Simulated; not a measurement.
A structure of Y-slab on MoTe2 (a run towards one local minimum of the spacing) (MoTe2 trigonal-prismatic (1H); facing atoms over hollows or bridges; layers strained to one cell) off equilibrium:

```xyz
7
Lattice="3.5036 0.0000 0.0000 -1.7518 3.0342 0.0000 0.0000 0.0000 32.9500" Properties=species:S:1:pos:R:3 pbc="T T T"
Te     1.7518     1.0114     9.0000
Mo     0.0000     2.0228    10.8100
Te     1.7518     1.0114    12.6200
Y      0.0000     2.0228    15.5200
Y      1.7518     1.0114    18.3300
Y      0.0000     2.0228    21.1400
Y      1.7518     1.0114    23.9500
```

These are PBE+D3(BJ) (plane waves to 420 eV, PAW) values and carry that method's errors. Scalar-relativistic, without spin–orbit coupling; the runs are not spin-polarised. Its k-point mesh 15×15×1, Fermi–Dirac width 0.05 eV. A dipole correction is on.

Question: What forces act on the atoms (eV/Å, in the order given)?

Answer: 
```csv
atom,Fx,Fy,Fz
Te1,0.000,0.000,-0.127
Mo2,0.000,0.000,-0.115
Te3,0.000,0.000,0.925
Y4,0.000,0.000,-0.647
Y5,0.000,0.000,-0.216
Y6,0.000,0.000,0.157
Y7,0.000,0.000,0.023
```
